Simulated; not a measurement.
## Nb: response to strain

Base system: Nb in the bcc (W type) structure (space group Im-3m, No. 229; relaxed with 0.1 eV smearing).

```yaml
crystal:
  lattice:
    - [-1.65574, 1.65574, 1.65574]
    - [1.65574, -1.65574, 1.65574]
    - [1.65574, 1.65574, -1.65574]
  atoms:
    - { symbol: Nb, position: [0.00000, 0.00000, 0.00000] }
```

Cartesian axes are those of the cell as printed.

Strains are applied to the cell and any free atomic positions relax.

Method: PBE (PAW, scalar-relativistic without spin-orbit coupling).

Notes on the quantities. energy relative to the base: free energy F; pressure: mean of the normal stresses, compression positive.

```csv
case,energy relative to the base,pressure,volume per atom
base,0 meV/atom,0.0 GPa,18.16 Å³
uniaxial strain ε_zz = −3.00 %,+13 meV/atom,5.5 GPa,17.61 Å³
uniaxial strain ε_zz = −2.50 %,+8.9 meV/atom,4.5 GPa,17.70 Å³
uniaxial strain ε_zz = −2.00 %,+5.7 meV/atom,3.6 GPa,17.79 Å³
uniaxial strain ε_zz = −1.50 %,+3.2 meV/atom,2.6 GPa,17.88 Å³
uniaxial strain ε_zz = −0.50 %,+0.3 meV/atom,0.9 GPa,18.07 Å³
uniaxial strain ε_zz = +0.50 %,+0.3 meV/atom,-0.8 GPa,18.25 Å³
uniaxial strain ε_zz = +1.00 %,+1.4 meV/atom,-1.6 GPa,18.34 Å³
uniaxial strain ε_zz = +2.00 %,+5.3 meV/atom,-3.2 GPa,18.52 Å³
uniaxial strain ε_zz = +2.50 %,+8.3 meV/atom,-3.9 GPa,18.61 Å³
```

Stability against distortions was not tested. All final runs are without spin polarisation.
